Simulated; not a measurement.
## A self-consistent single point of HfCo (Pm-3m, 2 atoms in the cell) with the unnamed code

Method: PBEsol, default PAW files made with PBE (plane waves; the unnamed code).

Input:

Unnamed-code input:
```yaml
crystal:
  lattice:
    - [3.164000, 0.000000, 0.000000]
    - [0.000000, 3.164000, 0.000000]
    - [0.000000, 0.000000, 3.164000]
  atoms:
    - { symbol: Hf, position_ang: [1.582000, 1.582000, 1.582000] }
    - { symbol: Co, position_ang: [0.000000, 0.000000, 0.000000], spin: 3.0 }
kpoints:
  mp_grid:
    grid: [7, 7, 7]
hamiltonian:
  xc: pbesol
  pseudopotentials:
    kind: paw
magnetization:
  spin_polarized: true
scf:
  occupations:
    method: fermi_dirac
    width: 0.1 eV
output:
  forces: true
  eigenvalues: true
  stress: true
```

Output (repeated stretches shortened):

```
WARN basis.ecutwfc = 420 eV, the default
WARN dft: RAYON_NUM_THREADS=1 ignored (pool sized by the plan → 1); use --threads N
Pseudopotentials: kind: paw
Pseudopotential: Hf, paw, valence charge 26
Pseudopotential: Co, paw, valence charge 17
Crystal: 2 atoms, lattice volume = 31.674 Å³
Basis set: ecut = 420 eV, 619 PW (Γ), exchange–correlation on 48×48×48 points (8 copies of the dense FFT grid, shifted against one another)
Bands: 28, of which v1, the nominal top of the filled ones, is band 22 counted from 1 (21 counted from 0)
Symmetry: 48 space group operations
Space group: Pm-3m (ITA 221), of the structure as read, at distance tolerance 3.2e-5 Å
Magnetic group: BNS 221.92 (UNI 1594), of the structure as read, at distance tolerance 3.2e-5 Å
k-points: 20 of 343
PAW frozen core: Hf, regenerated for the run's functional, and the local potential with it
PAW frozen core: Co, regenerated for the run's functional, and the local potential with it
Initial density: superposition of atomic densities (chi_scale 0.1, normalization cell)
Starting moments: Σ|m| = 3 μB on 1 of 2 sites
Initial wavefunctions: pseudopotential atomic-orbital guess
Eigensolver: davidson
Functional: x = pbesol(κ = 0.804, μ = 0.12345679012345678), c = pbesol(β = 0.046)
iter 1 solved again at ethr=2.76e-3 eV; its pass at ethr=3.10e-3 eV (dr2=1.19e0 eV) is discarded
SCF iter   1: F=—  HF=-20691.826774 eV  |F-HF|=—  |Δ(HF+E_count)|=         —  Δρ=1.66e-1 (↑1.66e-1 ↓1.13e-1)  dr2=1.19e0  dr2_m=5.43e0  M=0.969 μB ∫|m|=1.427 μB  β_m=0.30  ethr=2.76e-3  ⟨swp⟩=1.0  Hψ=5339  notcnv=0
Mixer restart at iter 1: flushing history
all-band conjugate gradients solve this SCF's bands
preconditioner: auto → Kerker (q_TF=auto, 2.871 Å⁻¹)
spin=Collinear: Kerker preconditioning applied to the charge; magnetization (m = ρ↑ − ρ↓) channel mixes plain (no charge-response kernel on spin).
SCF iter   2: F=—  HF=-20691.278834 eV  |F-HF|=—  |Δ(HF+E_count)|=   5.48e-1  Δρ=1.09e-1 (↑9.65e-2 ↓1.09e-1)  dr2=6.89e-1  dr2_m=2.95e0  M=0.930 μB ∫|m|=1.342 μB  β_m=0.64  ethr=2.76e-3  ⟨swp⟩=2.0  Hψ=1488  notcnv=0
SCF iter   3: F=—  HF=-20692.295192 eV  |F-HF|=—  |Δ(HF+E_count)|=    1.02e0  Δρ=7.29e-2 (↑7.29e-2 ↓1.75e-2)  dr2=8.94e-1  dr2_m=3.19e-1  M=0.748 μB ∫|m|=1.057 μB  β_m=0.59  ethr=1.60e-3  ⟨swp⟩=3.0  Hψ=2744  notcnv=0  defer=11
SCF iter   4: F=—  HF=-20691.824177 eV  |F-HF|=—  |Δ(HF+E_count)|=   4.71e-1  Δρ=2.71e-2 (↑6.64e-3 ↓2.71e-2)  dr2=3.07e-1  dr2_m=6.27e-2  M=0.559 μB ∫|m|=0.850 μB  β_m=0.74  ethr=1.60e-3  ⟨swp⟩=2.8  Hψ=2592  notcnv=0  defer=12
SCF iter   5: F=—  HF=-20691.724374 eV  |F-HF|=—  |Δ(HF+E_count)|=   9.98e-2  Δρ=3.03e-2 (↑9.33e-3 ↓3.03e-2)  dr2=3.19e-1  dr2_m=3.87e-2  M=0.557 μB ∫|m|=0.775 μB  β_m=0.65  ethr=7.15e-4  ⟨swp⟩=3.5  Hψ=2338  notcnv=0  defer=13
SCF iter   6: F=—  HF=-20691.766831 eV  |F-HF|=—  |Δ(HF+E_count)|=   4.25e-2  Δρ=2.42e-2 (↑7.75e-3 ↓2.42e-2)  dr2=2.21e-1  dr2_m=2.19e-2  M=0.594 μB ∫|m|=0.818 μB  β_m=0.83  ethr=7.15e-4  ⟨swp⟩=2.8  Hψ=1851  notcnv=0  defer=12
SCF iter   7: F=—  HF=-20691.784489 eV  |F-HF|=—  |Δ(HF+E_count)|=   1.77e-2  Δρ=7.01e-3 (↑4.34e-3 ↓7.01e-3)  dr2=2.76e-2  dr2_m=5.78e-4  M=0.625 μB ∫|m|=0.861 μB  β_m=0.91  ethr=5.14e-4  ⟨swp⟩=2.0  Hψ=1493  notcnv=0  defer=12
SCF iter   8: F=—  HF=-20691.785886 eV  |F-HF|=—  |Δ(HF+E_count)|=   1.40e-3  Δρ=4.55e-4 (↑4.55e-4 ↓1.96e-4)  dr2=8.01e-5  dr2_m=1.20e-5  M=0.631 μB ∫|m|=0.871 μB  β_m=0.96  ethr=6.41e-5  ⟨swp⟩=2.0  Hψ=1647  notcnv=0  defer=12
SCF iter   9: F=—  HF=-20691.785908 eV  |F-HF|=—  |Δ(HF+E_count)|=   2.17e-5  Δρ=1.57e-4 (↑1.57e-4 ↓9.00e-5)  dr2=1.82e-5  dr2_m=3.98e-7  M=0.629 μB ∫|m|=0.869 μB  β_m=0.98  ethr=1.86e-7  ⟨swp⟩=2.2  Hψ=2065  notcnv=0  defer=11
SCF iter  10: F=—  HF=-20691.785910 eV  |F-HF|=—  |Δ(HF+E_count)|=   2.70e-6  Δρ=1.15e-4 (↑9.68e-5 ↓1.15e-4)  dr2=1.09e-5  dr2_m=3.13e-8  M=0.629 μB ∫|m|=0.869 μB  β_m=0.99  ethr=4.24e-8  ⟨swp⟩=1.1  Hψ=1123  notcnv=0  defer=11
SCF iter  11: F=—  HF=-20691.785910 eV  |F-HF|=—  |Δ(HF+E_count)|=   4.92e-7  Δρ=2.07e-5 (↑8.18e-6 ↓2.07e-5)  dr2=2.87e-8  dr2_m=5.82e-8  M=0.629 μB ∫|m|=0.868 μB  β_m=0.99  ethr=2.53e-8  ⟨swp⟩=2.1  Hψ=1353  notcnv=0  defer=11
SCF iter  12: F=—  HF=-20691.785910 eV  |F-HF|=—  |Δ(HF+E_count)|=   3.79e-9  Δρ=7.00e-6 (↑7.00e-6 ↓5.29e-6)  dr2=4.02e-8  dr2_m=2.43e-10  M=0.629 μB ∫|m|=0.868 μB  β_m=1.00  ethr=6.68e-11  ⟨swp⟩=2.4  Hψ=2033  notcnv=0  defer=11
SCF iter  13: F=-20691.785910 eV  HF=-20691.785910 eV  |F-HF|=6.64e-9  |Δ(HF+E_count)|=   3.95e-9  Δρ=3.25e-6 (↑2.40e-6 ↓3.25e-6)  dr2=7.61e-9  dr2_m=6.99e-11  M=0.629 μB ∫|m|=0.868 μB  ethr=6.68e-11  ⟨swp⟩=4.4  Hψ=3906  notcnv=0
SCF 1 converged in 13 iterations: F = -20691.785910 eV  dr2 = 7.61e-9
SCF converged after 13 iterations
Magnetization: 0.6285 μB (21.8143 up, 21.1857 down)
Absolute magnetization: 0.8684 μB (∫|ρ↑−ρ↓|, with the PAW one-centre terms)
Spin contamination: 0.0537 ħ² per cell (⟨S²⟩ above its minimum at these occupations)
Per-site moments (μB) at R_I (Å): [(-0.04947603187424161, 1.13029305574926), (0.7463836293221598, 1.13029305574926)]
Free energy (F): -20691.785910 eV
Harris-Foulkes:  -20691.785910 eV  (|F-HF|=6.64e-9)
Internal energy: -20691.723394 eV  (E = F + TS)
E sigma→0 (E₀):  -20691.754652 eV
Entropy (-TS):   -0.062516 eV (-31.258 meV/atom)
Fermi energy:    20.457248 eV
--- Per-component energies (eV) ---
  E_band       = -162.917783
  E_kinetic    = 880.699204
  E_local      = -7682.559712  (includes V_loc(G=0)·N_el)
  E_nonlocal   = -782.049767
  E_hartree    = 3482.157200
  E_xc         = -455.992507
  E_vxc        = -471.094199  (∫ρ·V_xc dr)
  E_paw        = -8291.835221  (= ΣΔE_a)
  E_vpaw       = 927.768504  (= ΣTr[D̂ρ^β])
  E_aug_tail   = 0.000056  (compensation charges beyond the density's cutoff)
  E_ewald      = -7843.582158
  E_core_change = 1.439511  (= ΣΔE_core)
  E_smearing   = -0.062516  (= −TS)
  E_closure    = 0.000000  (closes the sum)
  Σ components = -20691.785910   (vs F -20691.785910, Δ=0.00e0)
--- Forces (eV/Å), atoms counted from 1 ---
  atom   1  Hf     0.00000000    -0.00000000    -0.00000000
  atom   2  Co    -0.00000000     0.00000000    -0.00000000
  max |Σ_I F_I| component: 2.05e-28 eV/Å
--- Stress (GPa, compression-positive) ---
       -7.172332       0.000000       0.000000
        0.000000      -7.172332       0.000000
        0.000000       0.000000      -7.172332
  P = ⅓ Tr σ = -7.1723 GPa (-71.723 kbar)
  The stress holds the Pulay correction. Without it, at fixed plane waves, as pw.x and ABINIT print it: P = -7.2752 GPa
--- Band table (eV; the first three rows and the last of 40) ---
  k-point 0 ↑: bands = ["-74.5864", "-41.4481", "-38.0033", "-38.0033", "-38.0033", "-9.9319", "-9.9319", "-9.9319", "8.6020", "8.6020", "8.6020", "8.6143", "8.6143", "8.6143", "8.6297", "12.2408", "16.4641", "16.4641", "18.7705", "18.7705", [...]
  k-point 1 ↑: bands = ["-74.5863", "-41.4446", "-38.0048", "-38.0031", "-38.0031", "-10.0226", "-9.9251", "-9.9251", "8.5980", "8.6044", "8.6044", "8.6050", "8.6171", "8.6171", "8.6273", "12.6664", "16.6425", "16.6710", "18.7534", "18.7534", [...]
  k-point 2 ↑: bands = ["-74.5861", "-41.4366", "-38.0082", "-38.0027", "-38.0027", "-10.2214", "-9.9098", "-9.9098", "8.5856", "8.5891", "8.6060", "8.6060", "8.6219", "8.6274", "8.6274", "13.8171", "17.0436", "17.1257", "18.7303", "18.7303", [...]
  k-point 19 ↓: bands = ["-73.7324", "-41.4113", "-37.1787", "-37.1787", "-37.1787", "-10.3015", "-10.3004", "-10.3004", "8.5879", "8.5883", "8.5883", "8.5940", "8.6235", "8.6235", "8.6247", "17.6584", "18.0099", "18.0099", "18.5250", "18.6310", [...]
```

The run converged in 13 iterations.

The starting cell comes from a database of published, mostly measured structures (it also holds non-ambient and calculated ones), without a prior relaxation at this level. Spin-orbit coupling is off. The moments shrank to a small part of their start, a low-spin state that need not be the lowest. With a pressure of about -7 GPa the cell is away from its equilibrium volume at this level. The unnamed code's pressure includes its estimate of the finite-basis (Pulay) stress.
